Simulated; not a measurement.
Band offset of C/BN (001) on C by the potential line-up, from a (001) superlattice of 6 double layers of C and 6 of BN (both in the zinc blende type), in-plane lattice that of C; at each interface one plane holds the two anions half and half, in a 1x2 pattern; the cell holds N12C24B12. Offsets are the edge of BN less that of C.

Levels used, each named beside its values: PBE (plane waves to 420 eV, PAW); HSE06 (plane waves to 420 eV, PAW). Geometries and values that name no level are of the first. No spin–orbit coupling; PBE gaps are too small against experiment. Its k-point mesh 9×5×1, Fermi–Dirac width 0.01 eV. HSE06 ran on meshes of its own (8×8×6); its edges and gaps are taken over the mesh and over extra points off it, mostly where PBE has its edges.

```csv
quantity (eV),C,BN
valence edge over the bulk's mean potential (HSE06),10.499,8.471
conduction edge over the same (HSE06),15.776,14.084
```

In the superlattice the mean electrostatic potential energy in BN lies +1.439 eV against that in C (PBE).

**Question.** Work out the offsets.

**Answer.** Valence: 8.471 − (10.499) + (+1.439) = -0.59 eV. Conduction: 14.084 − (15.776) + (+1.439) = -0.25 eV.
